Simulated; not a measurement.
# KZnF3, response to strain

Base system: KZnF3 in the cubic perovskite structure (space group Pm-3m, No. 221; a = 4.052 Å).

Strains are applied to the cell and any free atomic positions relax.

All numbers come from PBEsol (PAW, spin-orbit coupling left out).

Notes on the quantities. energy relative to the base: free energy F.

```
variant                   energy relative to the base    gap character  smallest direct gap  band gap  width of the top valence band
------------------------  ---------------------------  ---------------  -------------------  --------  -----------------------------
base                                       0 meV/atom  indirect, R → Γ              5.52 eV   3.71 eV                        1.82 eV
isotropic strain −3.00 %                 +30 meV/atom  indirect, M → Γ              6.32 eV   3.95 eV                        2.37 eV
isotropic strain −2.40 %                 +19 meV/atom  indirect, R → Γ              6.15 eV   3.90 eV                        2.25 eV
isotropic strain −1.80 %                 +10 meV/atom  indirect, R → Γ              5.99 eV   3.85 eV                        2.14 eV
isotropic strain −1.20 %                +4.5 meV/atom  indirect, M → Γ              5.83 eV   3.80 eV                        2.03 eV
isotropic strain −0.60 %                +1.1 meV/atom  indirect, R → Γ              5.67 eV   3.75 eV                        1.92 eV
```

Whether these cells are dynamically stable was not tested. Many cubic perovskites are stable only at high temperature; tilts and polar distortions were not tested.
